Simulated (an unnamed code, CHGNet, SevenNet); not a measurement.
## ZrAl₃ (Pm-3m, No. 221, 4 atoms in the cell; start mp-569775; a measured phase of this formula has another space group): lattice constant a by level of theory

No measured value is used here.

```json
[
 {"level (code)": "CHGNet 0.3.0", "value (Å)": "4.105"},
 {"level (code)": "SevenNet-0", "value (Å)": "4.105"},
 {"level (code)": "LDA (unnamed code)", "value (Å)": "4.039"},
 {"level (code)": "PBE (unnamed code)", "value (Å)": "4.105"},
 {"level (code)": "PBEsol (unnamed code)", "value (Å)": "(withheld)"}
]
```

Question: Complete the blanks.

Answer: 
- PBEsol (unnamed code), value (Å): 4.072

CHGNet 0.3.0, SevenNet-0, LDA, PBE, PBEsol: the relaxation could not lower the start's symmetry, so the cell can be a saddle point above a distorted one. The unnamed code's density-functional and Hartree–Fock values are scalar-relativistic unless marked +SOC, with PAW data made under PBE.

Machine-learned potentials (CHGNet 0.3.0, SevenNet-0) are trained on DFT data: a solid inside that data is no test of them.

A start named mp-… is a Materials Project structure, which need not be a measured phase.
